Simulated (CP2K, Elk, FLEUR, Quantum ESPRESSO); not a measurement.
## Code comparison for BaEuS₂ (P4/mmm, 4 atoms in the cell)

Self-consistent single point.

```xyz
4
Lattice="4.4220 0.0000 0.0000 0.0000 4.4220 0.0000 0.0000 0.0000 6.2552" Properties=species:S:1:pos:R:3 pbc="T T T"
Ba     0.0000     0.0000     0.0000
Eu     2.2110     2.2110     3.1276
S      0.0000     0.0000     3.1276
S      2.2110     2.2110     0.0000
```
Moments meant for the start (each program seeds them in its own way; μB, in the order of the atoms Ba Eu S S): 0.0 7.0 0.0 0.0.

All programs got the same cell, k-point mesh and kind of occupations, and the same starting moments (in Quantum ESPRESSO's words: occupations = smearing; smearing = gauss; degauss = 0.0036749 Ry; nspin = 2; K_POINTS = automatic 5 5 4 0 0 0); potentials, basis and cutoffs are each program's usual ones.

```csv
code,model,size of the net moment (μB/atom),k-points,cutoff
Quantum ESPRESSO,"LDA (PZ), SSSP 1.1.2 efficiency (PBE) pseudopotentials",1.75,18,50 Ry
Elk,"LDA (PW92), all-electron FP-LAPW, Elk's shipped species files, default APW+lo basis",1.75,18,default
CP2K,"LDA (Pade form), GPW, DZVP-MOLOPT-SR-GTH basis, GTH-PADE potentials (GTH_POTENTIALS)",1.75,51,grid 800 Ry
FLEUR,"LDA (Vosko-Wilk-Nusair), all-electron FLAPW (FLEUR), scalar-relativistic valence",1.75,18,Kmax 3.8 1/bohr
```

The spread over the programs that give each value: size of the net moment within 0.00 μB/atom.

The starting cell comes from a database of computed structures (which also holds hypothetical and non-ambient phases and stackings), without a prior relaxation at this level. On Quantum ESPRESSO's run: Spin-orbit coupling is off. With one magnetic atom in the cell only a parallel order is possible. With U or open f shells several self-consistent states can exist. The f electrons are in the valence without U or exact exchange, which can misplace them near the Fermi level. Spin-orbit terms, which matter for f shells, are left out. In the base run, with a pressure of about -5 GPa the cell is away from its equilibrium volume at this level.

Q: Why do the programs agree on the net moment, where could they still differ, and what cannot be compared?

A: The net moment is that of Eu²⁺'s half-filled 4f shell, 7 μB per cell or 1.75 μB/atom, which all four programs find. Differences in other quantities can come from the potentials, where these differ, and from what each basis and cutoff leave unconverged. The zero of total energies and Fermi levels follows the potentials and each program's conventions, so they are not compared here. CP2K uses small atom-centred bases, whose incompleteness enters pressures, forces and empty levels differently from a plane-wave cutoff. Elk and FLEUR treat all electrons, but the usual bases taken here (sphere radii, linearisation, local orbitals, empty states) were not tested for convergence, so the values are no reference for the others. The same LDA comes in different parametrisations, which differ slightly. Site moments depend on each program's spheres or projections; the total moment of the cell does not. The programs reduce the same mesh by symmetry to different extents, which changes the work and not the result.

Left out of this page: unnamed code (with a known weakness of the program); GPAW (failed or unconverged).
